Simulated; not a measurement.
ZnTe under load (space group Imm2), PBEsol with spin-orbit coupling, rigid bands. Condition of this run: uniaxial stress along [110] of -2 GPa (compression positive) (the target of the relaxation). Band gap 0.82 eV, N_c = 5.62e17 cm⁻³ and N_v = 4.33e18 cm⁻³ at 300 K, conductivity masses along x (a = (0.05, 3.08, 2.98) Å; b = (3.08, 0.05, 2.98) Å; c = (3.13, 3.13, 0.00) Å) of 0.0847 mₑ (electrons) and 0.338 mₑ (holes). Take k_BT = 0.02585 eV.

**Question.** Find the intrinsic carrier density and the intrinsic Fermi level.

**Answer.** n_i = √(N_c N_v) exp(−E_g/2k_BT) = 1.56e18 × exp(−15.86) = 2.0e11 cm⁻³. The level lies (k_BT/2) ln(N_v/N_c) = 26 meV from mid-gap (positive towards the conduction band). Each 0.1 eV added to the gap lowers n_i by a factor of 6.9.

**Question.** What built-in voltage has an abrupt junction with N_A = 1e16 and N_D = 1e17 cm⁻³, all dopants ionised?

**Answer.** V_bi = E_g/e − (k_BT/e) ln(N_c N_v/(N_A N_D)) = 0.82 − 0.02585 × 7.80 = 0.62 V, for the computed gap.

**Question.** What thermal injection velocity √(2k_BT/πm) limits a ballistic channel along the direction named?

**Answer.** 1.85e7 cm/s for electrons and 9.25e6 cm/s for holes, a ratio of √(m_h/m_e) = 2.00, for dilute carriers.

Rigid bands with the computed gap; masses take one relaxation time for all states.
